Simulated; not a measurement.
**Several settings converged on PbI2 (P3m1, 3 atoms in the cell)**

```yaml
crystal:
  lattice:
    - [2.29140, -3.96882, 0.00000]
    - [2.29140, 3.96882, 0.00000]
    - [0.00000, 0.00000, 7.01490]
  atoms:
    - { symbol: Pb, position: [0.00000, 0.00000, 0.00713] }
    - { symbol: I, position: [0.33333, 0.66667, 0.26800] }
    - { symbol: I, position: [0.66667, 0.33333, 0.73200] }
```

Base method: PBE (plane waves, PAW).

Base settings: basis.ecutwfc = 420 eV; kpoints.mp_grid.grid = 6 6 4; hamiltonian.xc = pbe; hamiltonian.pseudopotentials = {kind: paw} (the program's default PAW files); scf.occupations.method = fermi_dirac; scf.occupations.width = 0.01 eV.

The count of work is k-points × plane waves × bands × iterations; it is no time. Core times come from one kind of shared machine, to one figure; runs under 30 s give none.

**The cutoff for other potential files**

Level: DFT, PBE, plane waves, norm-conserving files (source: dft).

In this ladder: hamiltonian.pseudopotentials = {kind: nc, source: dft}.

The second cell is the first with its lattice scaled by 0.98.

The mesh stays at the base's, so the ladder's end is converged at best in this setting alone.

The first pressure column holds the program's estimate of the finite-basis (Pulay) stress, which hides part of the cutoff error; the other is without it.

Only quantities that move along the ladder and can be compared are tabulated.

```tsv
basis.ecutwfc	free energy less the last step's (meV/atom)	energy of the compressed cell less the first (meV/atom)	pressure (GPa)	pressure without the Pulay estimate (GPa)	largest difference of a force vector from the last step's (eV/Å)	count of work / last	core time / last (rough)
430 eV	1289.17	30.26	1.01	-25.81	0.013	0.11	–
525 eV	184.60	31.55	1.07	-3.97	0.001	0.13	–
665 eV	22.33	31.41	1.09	0.72	0.001	0.21	–
810 eV	4.12	31.42	1.08	0.96	0.000	0.28	–
950 eV	0.65	31.40	1.08	1.07	0.000	0.35	–
1145 eV	0.32	31.38	1.08	1.07	0.000	0.47	0.4
1430 eV	0.10	31.38	1.08	1.08	0.000	0.65	0.7
1905 eV	0.00	31.37	1.08	1.08	0.000	1.0	1
```

Coarsest basis.ecutwfc that holds the pressure (with the Pulay estimate) within 0.05 GPa of the last step, with all finer ones: 525 eV, at 0.13 of the last step's count of work; the step before is off by 0.07 GPa.

Coarsest basis.ecutwfc that holds the forces within 0.005 eV/Å of the last step, with all finer ones: 525 eV, at 0.13 of the last step's count of work; the step before is off by 0.013 eV/Å.

Coarsest basis.ecutwfc that holds the free energy within 2 meV/atom of the last step, with all finer ones: 950 eV, at 0.35 of the last step's count of work; the step before is off by 4.1 meV/atom.

The energy difference between the two cells stays within 1 meV/atom of the last step's from 525 eV on, the total only from 950 eV on: much of the error is common to both cells and cancels.

At the lowest cutoff the pressure without the Pulay estimate lies 26.9 GPa under the last step's, the usual sign of Pulay stress in an incomplete plane-wave basis.

**The relaxed cell against the cutoff**

On PbI2 (P-3m1, 3 atoms in the cell): atoms on their sites.

In this ladder: relax = cell and atoms.

The mesh stays at the base's, so the ladder's end is converged at best in this setting alone.

Only quantities that move along the ladder and can be compared are tabulated.

| basis.ecutwfc | relaxed volume (Å³/atom) | relaxation steps | core time / last (rough) |
|---|---|---|---|
| 295 eV | 48.284 | 50 | 1 |
| 355 eV | 48.548 | 12 | 0.4 |
| 420 eV | 48.645 | 7 | 0.3 |
| 505 eV | 49.195 | 9 | 0.5 |
| 630 eV | 49.437 | 9 | 0.7 |
| 840 eV | 49.447 | 9 | 1 |

Coarsest basis.ecutwfc that holds the relaxed volume within 0.049 Å³/atom of the last step, with all finer ones: 630 eV; the step before is off by 0.25 Å³/atom.

At the lowest cutoff the cell relaxes to a volume 2.4 % smaller than at the highest. The program relaxes on a stress corrected for the finite basis. PbI2 is layered, and plain PBE lacks the dispersion that binds its layers, so even the converged volume is too large.

On the base run: the starting cell has typed, rounded lattice constants, without a prior relaxation at this level. Its lattice was rescaled by up to half a per cent. One atom was moved a little off its site on purpose.

Left out of this page: 2 runs of the series failed or unconverged.

Keys are those of the program.
